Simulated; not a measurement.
This concerns the energy of one form of Ba2YHO3 over another. The value is E(A) − E(B), in meV per atom.

A: Ba2YHO3 (Immm), 7 atoms in the cell; this is a structure built by hand that this text hasn't matched to a measured one, k-point mesh 8×8×8 on the run's own vectors.
```yaml
crystal:
  lattice:
    - [0.00000, -4.40282, 0.00000]
    - [4.20331, 0.00000, 0.00000]
    - [-2.10165, 2.20141, 6.89250]
  atoms:
    - { symbol: Y, position: [0.00000, 0.00000, 0.00000] }
    - { symbol: O, position: [0.50000, 0.00000, 0.00000] }
    - { symbol: H, position: [0.00000, 0.50000, 0.00000] }
    - { symbol: O, position: [0.16412, 0.16412, 0.32823] }
    - { symbol: O, position: [0.83588, 0.83588, 0.67177] }
    - { symbol: Ba, position: [0.34770, 0.34770, 0.69540] }
    - { symbol: Ba, position: [0.65230, 0.65230, 0.30460] }
```

B: Ba2YHO3 (I4mm), 7 atoms in the cell; this is a structure built by hand that this text hasn't matched to a measured one, k-point mesh 8×8×8 on the run's own vectors.
```yaml
crystal:
  lattice:
    - [0.00000, -4.41297, 0.00000]
    - [4.41297, 0.00000, 0.00000]
    - [-2.20649, 2.20649, 6.79953]
  atoms:
    - { symbol: Y, position: [0.01167, 0.01167, 0.02335] }
    - { symbol: O, position: [0.49223, 0.99223, 0.98447] }
    - { symbol: O, position: [0.99223, 0.49223, 0.98447] }
    - { symbol: O, position: [0.17252, 0.17252, 0.34504] }
    - { symbol: H, position: [0.83073, 0.83073, 0.66146] }
    - { symbol: Ba, position: [0.36344, 0.36344, 0.72689] }
    - { symbol: Ba, position: [0.63717, 0.63717, 0.27433] }
```

All numbers come from an electronic-structure code, plane waves with PAW, its PAW set soft_1, cutoff 420 eV. The structures are at rest with PBE; other levels are single points on them. HSE06 runs on coarser k-point meshes, mended by the PBE difference between the two meshes. Neutral cells; Fermi-Dirac smearing of at most 0.05 eV in the solids, energies taken to zero width. The lattices are those relaxed with PBE, so at other levels the solids can be strained, which adds to the spread. A dispersion term (D3(BJ), or D4 for r2SCAN) was computed beside these levels and is taken off wherever the name lacks it. Space groups of crystals are read within 0.01 Å. No zero-point or thermal terms. The structures are the rest points that the relaxations reached, not proven lowest. The runs are scalar-relativistic, without spin-orbit coupling. No phonons were computed, so the higher form may be unstable once its symmetry is let go.

**Question.** What is the computed value (PBE)?

**Answer.** 59 meV/atom for A less B, so Ba2YHO3 (I4mm) (B) lies lower.

**Question.** What do the other levels give, and how wide is the spread?

**Answer.** 
```json
[
 {"Method": "HSE06", "value (meV/atom)": "70", "less PBE": "11"}
]
```

The levels shown span 11 meV/atom, from PBE (59) to HSE06 (70).
